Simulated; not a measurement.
# A computed series for SnO: response to strain and stress

The parent structure is SnO in the litharge type structure (space group P4/nmm, No. 129; a = 3.8371 Å, c = 4.7586 Å; layered, stacked along the Cartesian z axis). Axes: x, y, z lie along a, b, c of the conventional cell.

Strains are applied to the cell and any free atomic positions relax; under biaxial strain the out-of-plane vector relaxes too; under stress the whole cell relaxes.

Computed with PBE-D3(BJ) (plane waves to 420 eV, PAW, without spin-orbit coupling).

Task: Only one of these has a band gap at this level. Which?
(A) biaxial strain −0.73 %, plane normal [001]
(B) biaxial strain +1.21 %, plane normal [001]
(C) uniaxial stress, 3 GPa compression along x

Result: B, biaxial strain +1.21 %, plane normal [001]. Computed: uniaxial stress, 3 GPa compression along x: zero; biaxial strain −0.73 %, plane normal [001]: zero; biaxial strain +1.21 %, plane normal [001]: 0.18 eV. The unstrained parent has no gap at this level either, so the tensile strain opens one.

Beyond what the load breaks, stability against distortions was not tested. The final runs are not spin-polarised. A zero or small gap at this level can be the functional's error rather than a property of the material.

The program is a quantum-chemistry and plane-wave code.
